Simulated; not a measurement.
Base system: AgCl in the rock salt structure (space group Fm-3m, No. 225).

```xyz
2
Lattice="0.0000 2.8057 2.8057 2.8057 0.0000 2.8057 2.8057 2.8057 0.0000" Properties=species:S:1:pos:R:3 pbc="T T T"
Ag     0.0000     0.0000     0.0000
Cl     2.8057     2.8057     2.8057
```

Cartesian axes are those of the cell as printed.

Calculations: PBE, PAW, 420 eV (scalar-relativistic without spin-orbit coupling).

Strains are applied to the cell and any free atomic positions relax; under biaxial strain the out-of-plane vector relaxes too.

One change was made to it. Results:

```csv
quantity,base,after
band gap,0.92 eV,0.86 eV
electron mass,0.27 mₑ (at Γ),"0.26 mₑ out of plane, 0.28 mₑ in plane (at Γ)"
energy relative to the base (free energy F),0 meV/atom,+0.5 meV/atom
```

Problem. Which change produced these results?
(A) biaxial strain +1.00 %, plane normal [001], relaxed out of plane
(B) biaxial strain +2.50 %, plane normal [001], relaxed out of plane
(C) biaxial strain −2.00 %, plane normal [001], relaxed out of plane
(D) biaxial strain +3.00 %, plane normal [001], relaxed out of plane
(E) biaxial strain +2.00 %, plane normal [001], relaxed out of plane

Solution. A, biaxial strain +1.00 %, plane normal [001], relaxed out of plane. For comparison, the band gap in the other runs: biaxial strain +2.50 %, plane normal [001], relaxed out of plane gives 0.80 eV; biaxial strain −2.00 %, plane normal [001], relaxed out of plane gives 0.78 eV; biaxial strain +3.00 %, plane normal [001], relaxed out of plane gives 0.78 eV; biaxial strain +2.00 %, plane normal [001], relaxed out of plane gives 0.82 eV.

Effective masses come from finite differences of ±0.01 Å⁻¹. Stability against distortions was not tested.
